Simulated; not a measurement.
Defect: Mo vacancy in MoP (P-6m2), neutral cell. Computed with PBE, PAW (plane waves to 420 eV).

Cell of 54 host sites held at the relaxed PBE lattice; a 2×2×2 k-point mesh shifted by half a step along c; Fermi-Dirac width 0.10 eV, spin-restricted; finite-size errors left in. No zero-point or tunnelling terms. Forms of the defect that were not tried may lie lower.

Barriers: single points on a 3×3×3 k-point mesh shifted by half a step along c at the bands' geometries (they differ from the bands' own by up to 0.15 eV, and are uncertain by about as much).

A. one Mo atom jumps into the vacancy from a nearby Mo site; the atom moves 3.17 Å along (0.00, 0.00, -0.99) of the unit cell; the moving atom starts with neighbours 3 P at 2.41, 3 P at 2.49 Å and ends with 3 P at 2.41, 3 P at 2.49 Å; saddle order not checked, on a symmetry element.
B. one Mo atom jumps into the vacancy from a nearby Mo site; the atom moves 3.26 Å along (0.00, -1.01, 0.00) of the unit cell; the moving atom starts with neighbours 2 Mo at 3.19; 2 P at 2.45, 2 P at 2.46, 2 P at 2.48 Å and ends with 2 Mo at 3.19; 2 P at 2.45, 2 P at 2.46, 2 P at 2.48 Å; saddle order not checked, on a symmetry element.

A band can be held on a symmetry element, so unchecked saddle points there may be too high.

Question: Order them by forward barrier (lowest first) at the level PBE, PAW.

Answer: B (3.67 eV), A (6.04 eV)
